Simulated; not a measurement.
Planar faults of Ge

In-plane lattice held at the perfect crystal's; energies per fault against the perfect crystal. Materials are held in the type named, stable or not.

The numbers are results of PBE (plane waves to 420 eV, PAW), not measurements. Spin–orbit coupling is left out; PBE gaps are too small against experiment.

```
fault                  layers in the cell  energy (mJ/m²)  excess height (Å)
---------------------  ------------------  --------------  -----------------
extrinsic fault in 3C                  10              74              +0.03
I2 fault in 2H                         14             -82              -0.04
E fault in 2H                           9            -121              -0.05
I1 fault in 2H                          8             -41              -0.02
intrinsic fault in 3C                   8              77              +0.03
twin boundary in 3C                     8              37              +0.01
```
